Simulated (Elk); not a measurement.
Worked example: self-consistent single point of a (100) slab of Au (cut from a parent of space group no. 225; 4 atoms in the cell) in Elk.

Method: PBE, all-electron FP-LAPW, Elk's shipped species files, default APW+lo basis (Elk).

The change in words: lattice scaled in the plane by 0.98. Reference geometry:
```
Au
1.0
    2.96901     0.00000     0.00000
   -2.96901     2.96901     0.00000
    0.00000     0.00000    22.25690
Au
4
Direct
  0.00000   0.00000   0.45315
  0.00000   0.50000   0.35944
  0.00000   0.00000   0.64056
  0.00000   0.50000   0.54685
```

Reference input (self-consistent single point, DFT, PBE, all-electron FP-LAPW, Elk's shipped species files, default APW+lo basis): xctype = 20; stype = 0; swidth = 0.00499791 Ha; ngridk = 10 10 1; rmtscf = 0.94; maxscl = 100. This run's input differs from it in these lines:

```diff
@@ -19,3 +19,3 @@
 scale
-  5.61062332
+  5.498411383
 
@@ -24,3 +24,3 @@
    -1.0000000000    1.0000000000    0.0000000000
-    0.0000000000    0.0000000000    7.4963944259
+    0.0000000000    0.0000000000    7.6493813311
```

Log, with long lists cut:

```
│ Self-consistent loop started │
│ Loop number : 1 │
 total energy                :     -76098.5791514
│ Loop number : 2 │
 total energy                :     -76103.9912323
RMS change in Kohn-Sham potential (target) :   0.3960485280     (  0.1000000000E-05)
Absolute change in total energy (target)   :    5.412080961     (  0.1000000000E-03)
│ Loop number : 3 │
 total energy                :     -76100.6286138
RMS change in Kohn-Sham potential (target) :   0.3984286966     (  0.1000000000E-05)
Absolute change in total energy (target)   :    2.009598311     (  0.1000000000E-03)
│ Loop number : 4 │
   [... lines left out ...]
Absolute change in total energy (target)   :   0.2856914187E-02 (  0.1000000000E-03)
│ Loop number : 18 │
 total energy                :     -76192.0845054
RMS change in Kohn-Sham potential (target) :   0.8219597781E-06 (  0.1000000000E-05)
Absolute change in total energy (target)   :   0.4999632074E-03 (  0.1000000000E-03)
│ Loop number : 19 │
 total energy                :     -76192.0845986
RMS change in Kohn-Sham potential (target) :   0.3134103793E-06 (  0.1000000000E-05)
Absolute change in total energy (target)   :   0.3182959335E-04 (  0.1000000000E-03)
Convergence targets achieved

│ Loop number : 20 │

Energies :
 Fermi                       :    -0.195921961990E-01
 total energy                :     -76192.0844847

Density of states at Fermi energy :    50.79655630
 (states/Hartree/unit cell)

Estimated indirect band gap :   0.3143522707E-02
 from k-point      7 to k-point     24
Estimated direct band gap   :   0.1249040055E-01
 at k-point     29

Charges :
 core                        :    192.0000000
 valence                     :    124.0000000
 interstitial                :    5.119304878
 muffin-tins (core leakage)
  species :    1 (Au)
   atom    1                 :    77.76656580     (  0.2439475915E-03)
   atom    2                 :    77.67378176     (  0.2432979209E-03)
   atom    3                 :    77.67378176     (  0.2432979209E-03)
   atom    4                 :    77.76656580     (  0.2439475915E-03)
 total in muffin-tins        :    310.8806951
 total calculated charge     :    315.9724339
 total charge                :    316.0000000
 error                       :   0.2756610043E-01

│ Self-consistent loop stopped │
```

The run converged in 20 iterations. The count includes the last loop, which Elk runs after its targets are met. Against the reference run the total energy falls by 36.3 meV/atom.

The starting cell comes from a database of computed structures (which also holds hypothetical and non-ambient phases and stackings), without a prior relaxation at this level. The slab is cut from that crystal, and its faces are unrelaxed. Its lattice was rescaled in the plane by a random factor within 2.5 % of one. For this run, on top of that: lattice scaled in the plane by 0.98. Spin-orbit coupling is off. Values depend on the basis (sphere radii, cutoffs, local orbitals), which need not be converged. The log's line on a gap gives a spacing of levels on this mesh, which the program prints for metals too.

Cost on one core of a shared machine: roughly 2 min.
